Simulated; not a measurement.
Take an 8-atom supercell of ZrN in the rock salt structure (space group Fm-3m, No. 225; a = 4.5862 Å) at its relaxed geometry as the base.

Calculations: r2SCAN, PAW, 500 eV (spin-orbit coupling left out).

For the base:

The pressure comes out as -0.1 GPa.

Now apply this change: a neutral Zr interstitial (started 1.79 Å from the nearest host atom), atoms relaxed at fixed cell, starting from a slightly rattled geometry.

Problem. Estimate the effect on the final site of the added atom, largest displacement of a host atom from its site in the perfect cell and pressure.

Solution. The final site of the added atom comes out as 4 N at 1.98 Å (tetrahedral); the largest displacement of a host atom from its site in the perfect cell is 0.34 Å; the pressure goes up by 82.22 GPa, from -0.1 GPa to 82.2 GPa.

The cell is small, so the values are those of an ordered compound at a high defect concentration; dilute-limit values will differ. All final runs are without spin polarisation. An odd electron count without spin: ZrN. The defect cell is not spin-polarised.
